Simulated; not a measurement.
Input and output of a self-consistent single point for NbH₂ (I4mm, 3 atoms in the cell) (unnamed code).

Method: PBEsol, default PAW files made with PBE (plane waves; the unnamed code).

The change in words: lattice scaled by 0.98; kpoints.mp_grid.grid: 12 12 12 → 6 6 6; scf.occupations.width: 0.0073 Ry → 0.0037 Ry. Reference geometry:
```xyz
3
Lattice="0.0000 2.2960 2.2960 2.2960 0.0000 2.2960 2.2960 2.2960 0.0000" Properties=species:S:1:pos:R:3 pbc="T T T"
Nb     0.0000     0.0000     0.0500
H      1.1480     1.1480     1.1480
H      3.4440     3.4440     3.4440
```

Reference input (self-consistent single point, DFT, PBEsol, plane waves, default PAW files made with PBE): basis.ecutwfc = 30.9 Ry; kpoints.mp_grid.grid = 12 12 12; hamiltonian.xc = pbesol; hamiltonian.pseudopotentials = {kind: paw} (the program's default PAW files); scf.occupations.method = gaussian; scf.occupations.width = 0.0073 Ry. This run's input differs from it in these lines:

Unnamed-code input:
```diff
@@ -3,5 +3,5 @@
   lattice:
-    - [0.000000, 2.295983, 2.295983]
-    - [2.295983, 0.000000, 2.295983]
-    - [2.295983, 2.295983, 0.000000]
+    - [0.000000, 2.250063, 2.250063]
+    - [2.250063, 0.000000, 2.250063]
+    - [2.250063, 2.250063, 0.000000]
   atoms:
@@ -14,3 +14,3 @@
   mp_grid:
-    grid: [12, 12, 12]
+    grid: [6, 6, 6]
 hamiltonian:
@@ -22,3 +22,3 @@
     method: gaussian
-    width: 0.0073 Ry
+    width: 0.0037 Ry
 output:
```

Log, with long lists cut:

```
SCF iter   1: F=—  HF=-4527.726607 eV  |F-HF|=—  |Δ(HF+E_count)|=         —  Δρ=8.00e-3  dr2=6.96e-3  ethr=1.77e-3  ⟨swp⟩=5.2  Hψ=2019  notcnv=0
all-band conjugate gradients solve this SCF's bands
preconditioner: auto → none
SCF iter   2: F=—  HF=-4527.725133 eV  |F-HF|=—  |Δ(HF+E_count)|=   1.47e-3  Δρ=3.15e-3  dr2=8.80e-4  ethr=4.64e-5  ⟨swp⟩=1.4  Hψ=620  notcnv=0
SCF iter   3: F=—  HF=-4527.725089 eV  |F-HF|=—  |Δ(HF+E_count)|=   4.44e-5  Δρ=5.28e-4  dr2=2.88e-5  ethr=5.87e-6  ⟨swp⟩=2.6  Hψ=503  notcnv=0
SCF iter   4: F=—  HF=-4527.725087 eV  |F-HF|=—  |Δ(HF+E_count)|=   1.50e-6  Δρ=1.19e-4  dr2=1.18e-6  ethr=1.92e-7  ⟨swp⟩=2.5  Hψ=505  notcnv=0
iter 5 did not close the SCF: its close was put off for the readings that it lacked (scf_convergence_deferred on its scf_iter line)
SCF iter   5: F=-4527.725088 eV  HF=-4527.725088 eV  |F-HF|=1.25e-9  |Δ(HF+E_count)|=   5.17e-7  Δρ=9.10e-6  dr2=8.13e-9  ethr=7.87e-9  ⟨swp⟩=2.1  Hψ=440  notcnv=0
SCF iter   6: F=-4527.725088 eV  HF=-4527.725088 eV  |F-HF|=1.36e-10  |Δ(HF+E_count)|=   3.00e-9  Δρ=1.71e-6  dr2=1.53e-10  ethr=5.42e-11  ⟨swp⟩=3.2  Hψ=1270  notcnv=0
SCF 1 converged in 6 iterations: F = -4527.725088 eV  dr2 = 1.53e-10
Free energy (F): -4527.725088 eV
Internal energy: -4527.723121 eV  (E = F + TS)
E sigma→0 (E₀):  -4527.724104 eV
Entropy (-TS):   -0.001966 eV (-0.655 meV/atom)
Fermi energy:    15.460574 eV
--- Forces (eV/Å), atoms counted from 1 ---
  atom   1  Nb     0.00000000     0.00000000    -0.48318570
  atom   2  H      0.00000000     0.00000000     0.24159618
  atom   3  H     -0.00000000    -0.00000000     0.24159618
--- Stress (GPa, compression-positive) ---
        2.280082       0.000000       0.000000
        0.000000       2.280082       0.000000
        0.000000       0.000000       2.146049
  P = ⅓ Tr σ = 2.2354 GPa (22.354 kbar)
  The stress holds the Pulay correction. Without it, at fixed plane waves, as pw.x and ABINIT print it: P = 2.0361 GPa
```

The run converged in 6 iterations. Against the reference run the free energy falls by 21.3 meV/atom, the pressure goes from -8.28 to 2.24 GPa and the largest force goes from 0.390 to 0.483 eV/Å. These differences mix the compression with the changes of mesh and smearing: 6 × 6 × 6 points are coarse for a metal at so narrow a smearing, and much of the fall in energy is mesh error, not an effect of the smaller cell. The full log also holds: “iter 5 did not close the SCF: its close was put off for the readings that it lacked (scf_convergence_deferred on its scf_iter line)”.

The starting cell comes from a database of computed structures (which also holds hypothetical and non-ambient phases and stackings), without a prior relaxation at this level. Its lattice was rescaled by up to half a per cent. One atom (Nb) was moved a little off its site on purpose, which lowers the symmetry from the fluorite type's Fm-3m to I4mm. For this run, on top of that: lattice scaled by 0.98. Spin polarisation is off. The unnamed code's pressure includes its estimate of the finite-basis (Pulay) stress.
